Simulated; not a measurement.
## Short convergence ladders for the (111) slab of Li2Se (cut from a parent of space group no. 225; 9 atoms in the cell)

```yaml
crystal:
  lattice:
    - [4.22143, 0.00000, 0.00000]
    - [2.11071, 3.65586, 0.00000]
    - [0.00000, 0.00000, 22.61700]
  atoms:
    - { symbol: Li, position: [0.66667, 0.66667, 0.30950] }
    - { symbol: Li, position: [0.33333, 0.33333, 0.38570] }
    - { symbol: Li, position: [0.00000, 0.00000, 0.46190] }
    - { symbol: Li, position: [0.66667, 0.66667, 0.53810] }
    - { symbol: Li, position: [0.33333, 0.33333, 0.61430] }
    - { symbol: Li, position: [0.00000, 0.00000, 0.69050] }
    - { symbol: Se, position: [0.00000, 0.00000, 0.34760] }
    - { symbol: Se, position: [0.33333, 0.33333, 0.50000] }
    - { symbol: Se, position: [0.66667, 0.66667, 0.65240] }
```

Base method: LDA (PW92), default PAW files made with PBE (plane waves).

Base settings: basis.ecutwfc = 420 eV; kpoints.mp_grid.grid = 6 6 1; hamiltonian.xc = lda; hamiltonian.pseudopotentials = {kind: paw} (the program's default PAW files); scf.occupations.method = fermi_dirac; scf.occupations.width = 0.01 eV.

The count of work is k-points × plane waves × bands × iterations; it is no time. 

**The vacuum**

The mesh stays at the base's, so the ladder's end is converged at best in this setting alone.

Only quantities that move along the ladder and can be compared are tabulated.

| vacuum between outermost atoms (Å) | free energy less the last step's (meV/atom) | largest difference of a force vector from the last step's (eV/Å) | gap on the mesh (eV) | count of work / last |
|---|---|---|---|---|
| 3.0 | -22.05 | 0.230 | 2.522 | 0.30 |
| 4.0 | -4.31 | 0.056 | 2.253 | 0.33 |
| 5.0 | -0.49 | 0.009 | 2.258 | 0.40 |
| 6.0 | 0.08 | 0.002 | 2.360 | 0.38 |
| 7.0 | 0.09 | 0.001 | 2.471 | 0.40 |
| 8.0 | 0.04 | 0.001 | 2.559 | 0.43 |
| 10.0 | 0.00 | 0.000 | 2.660 | 0.41 |
| 12.0 | 0.00 | 0.000 | 2.695 | 0.54 |
| 14.0 | 0.00 | 0.000 | 2.707 | 0.58 |
| 17.0 | 0.00 | 0.000 | 2.711 | 0.66 |
| 20.0 | 0.00 | 0.000 | 2.712 | 0.74 |
| 25.0 | -0.01 | 0.000 | 2.713 | 0.87 |
| 30.0 | 0.00 | 0.000 | 2.712 | 1.0 |

Smallest vacuum between outermost atoms (Å) that holds the gap on the mesh within 0.02 eV of the last step, with all finer ones: 12.0; the step before is off by 0.053 eV.

Smallest vacuum between outermost atoms (Å) that holds the forces within 0.02 eV/Å of the last step, with all finer ones: 5.0, at 0.40 of the last step's count of work; the step before is off by 0.056 eV/Å.

Smallest vacuum between outermost atoms (Å) that holds the free energy within 2 meV/atom of the last step, with all finer ones: 5.0, at 0.40 of the last step's count of work; the step before is off by 4.3 meV/atom.

**The plane-wave cutoff**

The mesh stays at the base's, so the ladder's end is converged at best in this setting alone.

Only quantities that move along the ladder and can be compared are tabulated.

| basis.ecutwfc | free energy less the last step's (meV/atom) | largest difference of a force vector from the last step's (eV/Å) | count of work / last |
|---|---|---|---|
| 210 eV | 747.80 | 0.004 | 0.14 |
| 250 eV | 137.04 | 0.008 | 0.17 |
| 295 eV | 12.43 | 0.001 | 0.21 |
| 355 eV | 0.83 | 0.000 | 0.28 |
| 420 eV | 0.53 | 0.000 | 0.35 |
| 505 eV | 0.17 | 0.000 | 0.47 |
| 630 eV | 0.08 | 0.000 | 0.65 |
| 840 eV | 0.00 | 0.000 | 1.0 |

Coarsest basis.ecutwfc that holds the forces within 0.005 eV/Å of the last step, with all finer ones: 295 eV, at 0.21 of the last step's count of work; the step before is off by 0.008 eV/Å.

Coarsest basis.ecutwfc that holds the free energy within 1 meV/atom of the last step, with all finer ones: 355 eV, at 0.28 of the last step's count of work; the step before is off by 12 meV/atom.

**The depth of the relaxed slab**

On the (111) slab of Li2Se (cut from a parent of space group no. 225; 3 atoms in the cell), and deeper slabs.

In this ladder: relax = atoms; relax.f_tol = 0.02 eV/Å.

Surface energy = (E_slab − N e_bulk)/2A, with e_bulk from the bulk crystal on its finest mesh (220 k-points); errors per atom of slab and bulk, whose meshes differ, grow with N.

The mesh stays at the base's, so the ladder's end is converged at best in this setting alone.

Only quantities that move along the ladder and can be compared are tabulated.

```tsv
atoms	surface energy (J/m²)	gap on the mesh (eV)	relaxation steps
3	0.412	3.239	3
6	0.385	3.280	4
12	0.375	3.102	4
15	0.370	3.024	5
```

Smallest size that holds the surface energy within 0.02 J/m² of the last step, with all finer ones: 6; the step before is off by 0.042 J/m².

Smallest size that holds the gap on the mesh within 0.1 eV: not settled: the last two steps still differ by 0.078 eV, over half the tolerance, so the ladder does not show it.

On the base run: the starting cell has typed, rounded lattice constants, without a prior relaxation at this level. The slab is cut from that crystal, and its faces are unrelaxed. Its lattice was rescaled by up to half a per cent. Spin polarisation is off, though cut faces can carry moments; a gap of a slab can lie between surface states.

Left out of this page: 1 run of the series outside the window shown, repeating another row's setting, or not comparable.

Keys are those of the program.
